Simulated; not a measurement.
Cell and atoms of amorphous In11Ga11Zn11O47 on bcc Mo (110): Atoms 1 to 48 are the crystal's; the lateral cell is the crystal's, and c was relaxed. No test for moments was run.

```xyz
128
Lattice="9.4825 0.0000 0.0000 0.0000 8.9401 0.0000 0.0000 0.0000 20.6017" Properties=species:S:1:pos:R:3 pbc="T T T"
Mo     0.0373     0.0355     0.4637
Mo     1.6949     2.3542     0.0289
Mo     0.0148     4.6366     0.3279
Mo     1.6111     6.7703     0.1717
Mo     3.1377     0.1478     0.2015
Mo     4.7901     2.4233     0.3754
Mo     3.1717     4.6147     0.2583
Mo     4.7590     6.7959     0.3845
Mo     6.3518     0.1144     0.2977
Mo     8.0127     2.3436     0.2223
Mo     6.3784     4.6106     0.2285
Mo     7.9095     6.8061     0.1659
Mo     1.5986     0.1165     2.4435
Mo     0.0085     2.3630     2.4420
Mo     1.5646     4.5718     2.4306
Mo     0.0118     6.8025     2.4994
Mo     4.7506     0.1424     2.4916
Mo     3.1486     2.3540     2.4791
Mo     4.7312     4.5800     2.5513
Mo     3.1837     6.8262     2.4812
Mo     7.9052     0.1201     2.4549
Mo     6.3436     2.3712     2.4889
Mo     7.8962     4.5817     2.4615
Mo     6.3276     6.8137     2.4883
Mo     9.4697     0.1342     4.6374
Mo     1.5808     2.3513     4.6898
Mo     9.4689     4.5624     4.7175
Mo     1.5768     6.7901     4.6937
Mo     3.1431     0.1222     4.7189
Mo     4.7146     2.3475     4.7800
Mo     3.1462     4.5680     4.7563
Mo     4.7363     6.8389     4.7194
Mo     6.2935     0.1536     4.6842
Mo     7.8953     2.3710     4.7015
Mo     6.3009     4.5570     4.7607
Mo     7.8858     6.7840     4.7050
Mo     1.5378     0.0737     6.8140
Mo     9.4601     2.2568     6.9489
Mo     1.4041     4.5418     6.8907
Mo     0.0075     6.8989     6.7899
Mo     4.7010     0.1108     6.9028
Mo     3.1148     2.3326     7.0517
Mo     4.5860     4.6593     6.8612
Mo     3.1034     6.7792     7.1000
Mo     7.8450     0.0855     6.7942
Mo     6.4417     2.3348     7.0539
Mo     7.8744     4.5575     6.9955
Mo     6.3025     6.8905     6.9016
In     9.4351     0.1327     9.1538
In     1.4051     5.4447    15.4209
In     8.7643     3.1910     9.6886
In     8.7689     3.0715    13.3619
In     3.3734     2.1313    17.6104
In     7.5527     0.3162    12.2073
In     4.7892     2.6678    10.1197
In     9.3164     8.6345    15.0185
In     1.9637     5.4987     9.6933
In     6.2089     1.9195    15.0903
In     7.6211     5.5848    17.3293
Ga     1.6120     5.2600    18.4945
Ga     8.8492     6.0683    12.4051
Ga     7.8631     8.8824    17.8393
Ga     4.4166     0.9852    12.7006
Ga     2.5116     2.5650    14.6310
Ga     1.4978     1.9954    11.5143
Ga     0.0198     2.7397    17.3437
Ga     1.5964     7.7645    11.9582
Ga     6.3821     2.5809    17.9462
Ga     6.4167     7.2128    14.4542
Ga     3.1342     8.4006     9.2401
Zn     5.0339     8.1282    17.5476
Zn     1.7152     8.5101    17.5140
Zn     3.1631     4.3584    12.3184
Zn     6.1700     8.6320     9.1835
Zn     3.3875     8.2159    14.9447
Zn     6.3190     4.6324    12.2211
Zn     4.4334     7.0177    12.2735
Zn     4.7924     5.9721     9.3338
Zn     4.4525     5.0206    15.7750
Zn     4.5466     5.4497    18.6379
Zn     8.0946     6.3349     9.7972
O      2.6771     6.1777    11.8017
O      0.0878     4.9888    13.7742
O      9.4489     0.6286    17.1126
O      1.3097     3.6571    10.6218
O      8.0282     4.7019    11.1413
O      1.7060     0.2328    10.6215
O      7.8143     7.1856    15.7018
O      4.6498     6.6044    14.4450
O      3.4777     0.0807    16.7843
O      5.5585     6.2306    17.1325
O      3.8880     1.1517     8.6890
O      6.5569     2.5876     8.9446
O      1.2187     2.0320    13.4377
O      6.7504     5.6233     8.5048
O      3.3720     2.3841    11.7822
O      8.1501     1.2331    14.2712
O      7.7696     3.0499    16.6992
O      7.7396     8.2896    10.3177
O      7.8838     7.2441    18.7352
O      4.6688     7.7480    10.3643
O      4.8284     4.6800    10.9851
O      1.4501     7.1985    18.8620
O      6.7132     3.5053    13.7289
O      2.8896     5.4019    17.0745
O      0.1965     4.8611    17.1924
O      5.0278     3.1783    16.5578
O      2.5238     3.5335    19.1270
O      2.9751     4.3591    14.3356
O      4.0905     1.6074    14.4667
O      5.9712     8.9103    13.6991
O      6.7110     4.2727    18.8680
O      9.4583     2.9968    19.4056
O      9.4046     5.4129     8.1827
O      1.6814     2.6113    16.3444
O      4.9262     2.1009    19.0506
O      2.1877     0.9497    19.1662
O      9.4646     7.9057    12.9757
O      5.7714     1.3113    11.4460
O      7.0012     6.5050    12.7974
O      3.1349     8.5202    12.9418
O      1.5370     7.5582    15.5419
O      8.9278     1.8735    11.4809
O      0.3839     6.6184    10.7805
O      3.8174     3.6088     8.4124
O      6.3547     0.5997    16.9163
O      4.7934     8.3169    19.5987
O      7.4143     1.1693    19.2501
```

All values below come from PBE, scalar-relativistic without spin-orbit coupling (plane waves to 420 eV, PAW).

The film was packed at random, melted and quenched on the CHGNet potential while the crystal's atoms were held, annealed with the faces free, and all was then relaxed with DFT. O atoms were pushed apart under 1.9 Å during the dynamics, to hinder bonds among them. The hot cell started wider than the set density and was brought back towards it in steps. It is the lowest in DFT energy of 8 quenches. It is a model cell: composition and starting density were chosen by hand. No dispersion term was used.

Cut-offs for bonds: Mo-Mo 3.04 Å, Mo-In 3.08 Å, Mo-Ga 2.86 Å, Mo-Zn 2.86 Å, Mo-O 2.42 Å, In-In 3.12 Å, In-Ga 2.90 Å, In-Zn 2.90 Å, In-O 2.68 Å, Ga-Ga 2.68 Å, Ga-Zn 2.68 Å, Ga-O 2.40 Å, Zn-Zn 2.68 Å, Zn-O 2.38 Å, O-O 1.58 Å. Two cations that share two anions don't count as bonded, nor two that share one unless they lie closer than Mo-Mo 2.95 Å, Mo-In 3.00 Å, Mo-Ga 2.78 Å, Mo-Zn 2.78 Å, In-In 3.04 Å, In-Ga 2.82 Å, In-Zn 2.82 Å, Ga-Ga 2.61 Å, Ga-Zn 2.61 Å, Zn-Zn 2.61 Å.

Problem. Which bonds join crystal and film, and how many per nm² of interface (two interfaces a cell)?

Solution. Mo-O: 26 (15.3 per nm²), Mo-Zn: 4 (2.4 per nm²), Mo-In: 4 (2.4 per nm²), Mo-Ga: 2 (1.2 per nm²).

Problem. Give the coordination and bond lengths of the film's atoms.

Solution. 
```
Quantity                                                                                                                          Result
---------------------------------  -----------------------------------------------------------------------------------------------------
Mean coordination of In by anions  5.09 (1 with 2, 2 with 4, 3 with 5, 4 with 6, 1 with 7); 5 close contacts or bonds to cations besides
Mean coordination of Ga by anions            4.55 (1 with 3, 4 with 4, 5 with 5, 1 with 6); 2 close contacts or bonds to cations besides
Mean coordination of Zn by anions            3.82 (2 with 2, 1 with 3, 5 with 4, 3 with 5); 5 close contacts or bonds to cations besides
Mean coordination of O                                                                             3.70 (15 with 3, 31 with 4, 1 with 5)
Mean In-O bond                                                                                      2.232 Å (spread 0.108 Å, 56 counted)
Mean Ga-O bond                                                                                      1.964 Å (spread 0.091 Å, 50 counted)
Mean Zn-O bond                                                                                      2.067 Å (spread 0.088 Å, 42 counted)
Bond angle at In                                                                                               mean 104.3°, spread 30.1°
Bond angle at Ga                                                                                               mean 106.6°, spread 23.9°
Bond angle at Zn                                                                                               mean 107.4°, spread 25.4°
Bond angle at O                                                                                                mean 110.4°, spread 19.1°
```
